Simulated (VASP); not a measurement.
LiCl: transverse stress against strain

LiCl (rock salt, Fm-3m, 16.211 Å³/atom and stress up to 0.02 GPa in the relaxed cell, cube axes along x, y and z) under a strain ε along a cube axis (axis z), the other axes held. PBEsol in VASP (plane waves, PAW), 600 eV, 10×10×10 Γ-centred mesh, Gaussian smearing 0.05 eV; ions are relaxed, or left where forces stay under 0.02 eV/Å, within the symmetry of each cell. Stress is positive for a compressed cell.

Here s stands for strain and y for stress xx.

```
strain (%)  stress xx (GPa)
----------  ---------------
-3.00                     ?
-1.50                  0.31
-1.00                  0.20
-0.50                  0.09
0.00                  -0.02
0.50                  -0.12
1.00                  -0.22
1.50                  -0.31
```

Problem. Using a straight line, estimate the missing y at s = -3.00 from the other rows, showing the fit.

Solution. Means: s 0, y -0.010. About the means, the sum of products is -1.4550 and the sum of squares of s is 7.0000; the slope is their ratio. Least squares gives y = -0.010 - 0.2079·s. Residuals (row less fit): 0.008, 0.002, -0.004, -0.010, -0.006, -0.002, 0.012; standard error 0.009 (degrees of freedom: 5). The slope gives the elastic constant C12 = 20.8 ± 0.3 GPa (± standard error of the fit, which holds the terms cut off). At the withheld row, y = -0.010 - 0.2079 × (-3.0) = 0.614 GPa. The calculation gives 0.65 GPa, 0.036 GPa above the prediction (3.7 % of the range of y in the table). The row lies outside the fitted rows, so this is an extrapolation. From the scatter of the fitted rows alone, a prediction at this place has a standard error of 0.013 GPa, so the miss is 2.8 times that.

A polynomial of degree 2 through the 12 other runs of the series gives 0.65 there, so most of the miss is curvature that the fit leaves out. Rows are the converged runs of the series near zero and its far end, less any whose ions stayed unrelaxed beside relaxed ones; series whose fitted rows scatter by over a few per cent of the range, as at a crossing or softening among them, aren't shown in this form. Most that stay on the fit to the last digits aren't either.
